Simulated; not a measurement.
**ZrSeS (P3m1, No. 156, 3 atoms in the cell; start mp-1215215): properties by level of theory**

| level (code) | lattice constant a (Å) | lattice parameter c (Å) |
|---|---|---|
| LDA | 3.646 | 5.818 |
| PBE | (withheld) | (withheld) |
| PBEsol | 3.678 | 6.024 |
| r²SCAN | 3.749 | 6.269 |
| r²SCAN+rVV10 | (withheld) | 6.030 |

### Question
Fill in the missing entries.

### Answer

- PBE, lattice constant a (Å): 3.741
- PBE, lattice parameter c (Å): 6.867
- r²SCAN+rVV10, lattice constant a (Å): 3.731

Caveats: the relaxation could not lower the start's symmetry, so the cell can be a saddle point above a distorted one (PBE). The program's density-functional and Hartree–Fock values are scalar-relativistic unless marked +SOC, with PAW data made under PBE.

A start named mp-… is a Materials Project structure, which need not be a measured phase.
